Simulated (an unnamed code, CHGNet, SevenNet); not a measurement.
**SrHfO3 (I4/mcm, No. 140, 10 atoms in the cell; start mp-3721; a measured phase of this formula has another space group): properties by level of theory**

| level (code) | equilibrium lattice constant a (Å) | lattice parameter c (Å) |
|---|---|---|
| CHGNet 0.3.0 | 5.778 | 8.326 |
| SevenNet-l3i5 | 5.780 | 8.331 |
| LDA (unnamed code) | 5.653 | 8.207 |
| PBEsol (unnamed code) | 5.714 | 8.272 |
| PBE-D3(BJ) (unnamed code) | 5.748 | 8.316 |
| PBE-D4 (unnamed code) | 5.757 | 8.323 |

Caveats: at every level the cell keeps the start's I4/mcm symmetry, so it can be a saddle point above a distorted one. The unnamed code's density-functional and Hartree–Fock values are scalar-relativistic unless marked +SOC, with PAW data made under PBE.

Computed values are for the static lattice.

A start named mp-… is a Materials Project structure, which need not be a measured phase.

The unnamed code is an electronic-structure program.
